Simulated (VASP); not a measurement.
# AlN: energy against the displacement of an atom

AlN (wurtzite, P6_3mc, 10.458 Å³/atom and stress up to 0.12 GPa in the relaxed cell, c along z) under a displacement u of the N atom at (1.557, 0.899, 1.904) Å, one of 4 in the cell, and of all its periodic images, along (0, 0, 1). PBEsol in VASP (plane waves, PAW), 600 eV, 12×12×6 Γ-centred mesh, Gaussian smearing 0.05 eV; the cell and the other atoms are held.

Here u stands for displacement and y for E less E0.

```
displacement (Å)  E less E0 (meV/cell)
----------------  --------------------
-0.070                            51.9
-0.040                            16.3
-0.020                             4.0
0.000                              0.0
0.020                              3.8
0.040                             14.8
0.070                             43.9
0.180                                ?
```

Question: Fit y against u with a parabola, and predict the withheld value at u = 0.180.

Answer: Least squares gives y = -0.04 - 45.22·u + 9779.3·u². Residuals (row less fit): 0.86, -1.12, -0.78, 0.04, 0.83, 1.00, -0.81; standard error 1.11 (degrees of freedom: 4). Twice the quadratic coefficient is the force constant of this zone-centre displacement, 19.6 ± 0.4 eV/Å². At the withheld row, y = -0.04 - 45.22 × 0.18 + 9779.3 × 0.18² = 308.67 meV/cell. The calculation gives 257.1 meV/cell, 51.57 meV/cell below the prediction (20.1 % of the range of y in the table). The row lies outside the fitted rows, so this is an extrapolation. From the scatter of the fitted rows alone, a prediction at this place has a standard error of 6.92 meV/cell, so the miss is 7.5 times that.

A polynomial of degree 3 through the 12 other runs of the series gives 250.7 there, so most of the miss is curvature that the fit leaves out. Rows are the converged runs of the series near zero and its far end, less any whose ions stayed unrelaxed beside relaxed ones; series whose fitted rows scatter by over a few per cent of the range, as at a crossing or softening among them, aren't shown in this form. Most that stay on the fit to the last digits aren't either.
